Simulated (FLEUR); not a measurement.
Worked example: self-consistent single point of a sheet of ZrSe2 (3 atoms in the cell) in FLEUR.

Level of theory: PBE, all-electron FLAPW (FLEUR, film geometry), scalar-relativistic valence run with FLEUR.

```xyz
3
Lattice="3.7367 0.0000 0.0000 -1.8684 3.2361 0.0000 0.0000 0.0000 17.0999" Properties=species:S:1:pos:R:3 pbc="T T T"
Zr     0.0000     0.0000     8.5499
Se     0.0000     2.1574    10.0999
Se     1.8684     1.0787     7.0000
```

Reference input (self-consistent single point, DFT, PBE, all-electron FLAPW (FLEUR, film geometry), scalar-relativistic valence): Kmax = 3.6 1/bohr; GmaxXC = 10.8 1/bohr; xcFunctional = pbe; jspins = 1; l_soc = F; mode = gauss; fermiSmearingEnergy = 0.00499791 Htr; mesh (inpgen div1-3) = 7 7 1; inpgen gamma flag = false; Gmax = 10.8 1/bohr; numbands = 0; maxIterBroyd = 25. This run's input differs from it in these lines:

```diff
@@ -15,3 +15,3 @@
 &comp jspins=1 /
-&kpt div1=7 div2=7 div3=1 /
+&kpt div1=4 div2=4 div3=1 gamma=t /
 &end /
```

The program printed (abridged):

```
 Iteration:     1   Distance:       6.89830464 me/bohr^3
 Iteration:     2   Distance:       6.45349667 me/bohr^3
 Iteration:     3   Distance:       2.69242600 me/bohr^3
 Iteration:     4   Distance:       1.91132087 me/bohr^3
 Iteration:     5   Distance:       0.83456904 me/bohr^3
   [... 16 lines left out ...]
 Iteration:    22   Distance:       0.00002976 me/bohr^3
 Iteration:    23   Distance:       0.00002283 me/bohr^3
 Iteration:    24   Distance:       0.00001340 me/bohr^3
 Iteration:    25   Distance:       0.00000806 me/bohr^3
 Reset of history
 Run finished successfully
 Stop message:
   Structural relaxation: new displacements generated

[file out, last iteration]
             iter=     26
[...]
          vacuum :                            -0.0014682887
 9990nmzxy=  100
 9992nmzdiff=  153
          vacuum :                            -0.0217673238
          total density-effective poten   -1.3688135013E+04
          vacuum :                            -0.0192639559
          total charge density-energy d   -2.9050589156E+02
 Updated energy parameters for spin:           1
[...]
 fermi energy and band-weighting factors:
    0.147076    0.201424

[...]
FERMIE:
          first approx. to ef    (T=0)  :  -0.203398 htr   (energy of the highest occ. eigenvalue)
          number of occ. states  (T=0)  :         88
          first approx. to seigv (T=0)  : -55.932343 htr
   [... lines left out ...]
          total moment                 =     0.00000
 Direct bandgap for spin            1 :    3.9222423112299620E-002  Htr
 ---->    free energy=                     -8459.8248969088 htr
   [... lines left out ...]
      extrapolation for T->0
 ---->    total electron energy=           -8459.8248969088 htr
 ***** TOTAL FORCES ON ATOMS *****
 TOTAL FORCE FOR ATOM TYPE=  1  X=  0.000   Y=  0.000   Z=  0.000
                       FX_TOT= 0.000000 FY_TOT= 0.000000 FZ_TOT= 0.000000
 TOTAL FORCE FOR ATOM TYPE=  2  X=  3.531   Y= -2.038   Z=  2.929
                       FX_TOT= 0.000000 FY_TOT= 0.000000 FZ_TOT= 0.012779
```

The run converged in 25 iterations. FLEUR gives forces in its relaxation mode, with a further iteration, so its stop message speaks of a relaxation. Against the reference run the total energy rises by 36.5 meV/atom and the gap on the mesh goes from 0.517 to 0.437 eV.

The starting cell was generated: these elements placed on a structure prototype, without a prior relaxation; it need not be a known phase or ordering of this composition. Its lattice was rescaled in the plane by a random factor within 2.5 % of one. Values depend on the basis (sphere radii, cutoffs, local orbitals), which need not be converged.
